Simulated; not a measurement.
Given:

End structure of F on the 1x1 (10-10) surface of wurtzite ZnO (cut with top plane O + Zn), one in a 2x1 cell, started at the site 'hollow O-O-Zn-Zn-Zn':

```xyz
33
Lattice="6.5590 0.0000 0.0000 0.0000 5.2938 0.0000 0.0000 0.0000 28.5000" Properties=species:S:1:pos:R:3 pbc="T T T"
O      1.6397     1.9980     9.5337
O      4.9192     1.9980     9.5337
Zn     1.6397     5.4592     9.8703
Zn     4.9192     5.4592     9.8703
O      0.0000     4.6170    10.4747
O      3.2795     4.6170    10.4747
Zn     0.0000     2.6193    10.3425
Zn     3.2795     2.6193    10.3425
O      0.0000     1.9680    12.3364
O      3.2795     1.9680    12.3364
Zn     0.0000     5.2726    12.4339
Zn     3.2795     5.2726    12.4339
O      1.6397     4.6064    13.3227
O      4.9192     4.6064    13.3227
Zn     1.6397     2.5965    13.2567
Zn     4.9192     2.5965    13.2567
O      1.6968     1.9713    15.1686
O      4.8621     1.9713    15.1686
Zn     1.6631     5.2642    15.2353
Zn     4.8959     5.2642    15.2353
O      0.0000     4.5955    16.0558
O      3.2795     4.6133    16.1588
Zn     0.0000     2.6102    16.0063
Zn     3.2795     2.6061    16.2616
O      0.0000     1.8599    17.7940
O      3.2795     1.9520    18.2198
Zn     0.0000     5.2087    18.0325
Zn     3.2795     5.2317    18.1502
O      1.6250     4.5235    18.7711
O      4.9339     4.5235    18.7711
Zn     1.4849     2.6098    18.9639
Zn     5.0741     2.6098    18.9639
F      0.0000     2.3656    20.3098
```

Set-up: 33 atoms, 9.4 Å thick at the start under the adsorbate (thin: gaps and levels are the slab's own); mesh 3x4x1; 0.01 eV smearing; dipole correction on; 16 atoms held, the rest relaxed; start symmetry kept, larger cells not searched; spin-polarised, ending with about 0.6 μB a cell, a value that depends on the mesh; orders that need a larger cell were not tried, no spin-orbit, no U, no dispersion correction. The slab shows no gap on its mesh. At the end it is bonded to 2 Zn. In PBE it is, or lies within 0.03 eV of, the lowest of the starts that converged.

A negative adsorption energy means that the adsorbate is more stable on the surface than in its reference.

Q: What is the computed work function of the top face (PBE)?

A: 7.29 eV

Q: What adsorption energy against ½ F2(g) does PBE give?

A: -1.54 eV

Q: What is the computed change of the step from the bottom to the top vacuum level, against the clean slab (PBE)?

A: 1.51 eV
